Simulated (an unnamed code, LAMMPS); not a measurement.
## Si well of 8 atomic layers along [001] in random Si0.7Ge0.3, Ge share that oscillates in the well

Cell 16.67 × 16.67 × 44.22 Å, Si437Ge139, 576 atoms. Prepared with Tersoff's 1989 multicomponent potential (SiCGe.tersoff) in LAMMPS: minimisation. 

That structure was relaxed on with PBE, support functions at accuracy medium on the grid of 370 eV run with the unnamed code. Basis: localised support functions (accuracy medium) on a full density matrix. k-points: zone centre alone; occupations: Fermi-Dirac, 0.010 eV; spin polarisation not allowed. No spin-orbit coupling.

The cell was held fixed in both relaxations, at a pressure of -2.9 GPa in the classical potential and -0.7 GPa in DFT, so only atomic positions could change.

What does DFT change in the classical positions?

The energy falls by 0.4 meV an atom over 3 steps; atoms move by 0.012 Å root mean square, 0.03 Å at most.
```
quantity                   classical minimum  after DFT steps
-------------------------  -----------------  ---------------
4-fold atoms (%)                       100.0            100.0
spread of bond angles (°)                0.9              1.1
```
